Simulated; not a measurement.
Base system: Ge₂Sb₂Te₅ in the Petrov stacking (Ge layers next to the van der Waals gap, Sb layers inside the block; not the Kooi–De Hosson order, which DFT usually finds lower in energy) (space group P-3m1, No. 164; a = 4.2342 Å, c = 17.4364 Å). Axes: x lies along a and z along c of the hexagonal cell.

(Cell as relaxed with PBE-D3(BJ).)

Levels (PAW, earlier PAW set): PBE-D3(BJ) (420 eV, scalar-relativistic without spin-orbit coupling); r2SCAN+rVV10 (500 eV, spin-orbit coupling left out).

Each level relaxes its own structure.

```json
[
 {"base": "volume per atom", "PBE-D3(BJ)": "30.08 Å³", "r2SCAN+rVV10": "30.23 Å³"},
 {"base": "lattice parameter a", "PBE-D3(BJ)": "4.234 Å", "r2SCAN+rVV10": "4.214 Å"},
 {"base": "band gap", "PBE-D3(BJ)": "zero", "r2SCAN+rVV10": "zero"}
]
```

One thing is altered: biaxial strain −1.15 %, plane normal [001], relaxed out of plane (Cartesian); in-plane vectors clamped, the third vector and the atoms free.

```csv
quantity,PBE-D3(BJ),r2SCAN+rVV10
volume per atom,29.85 Å³,(withheld)
"pressure (mean of the normal stresses, compression positive)",0.5 GPa,(withheld)
band gap,zero,(withheld)
```

**Question.** What does r2SCAN+rVV10 give?

**Answer.** 
- volume per atom, r2SCAN+rVV10: 29.94 Å³
- pressure (mean of the normal stresses, compression positive), r2SCAN+rVV10: 0.6 GPa
- band gap, r2SCAN+rVV10: zero

PBE-D3(BJ)'s volume per atom lies 0.09 Å³ below r2SCAN+rVV10's (0.3 %); the two agree on the band gap. Neither level is exact; r2SCAN+rVV10 is the comparison here, not a measurement.

Spin-orbit coupling, missing from the scalar runs, can matter with Sb and Te. Stability against distortions was not tested. The final runs are not spin-polarised. The program warned that a D3 coordination switch lies within reach, so dispersion energies are less smooth here. The zero gap is that of the Petrov stacking and doesn't carry over to other layer orders of Ge2Sb2Te5; functionals of this kind also tend to underestimate gaps.
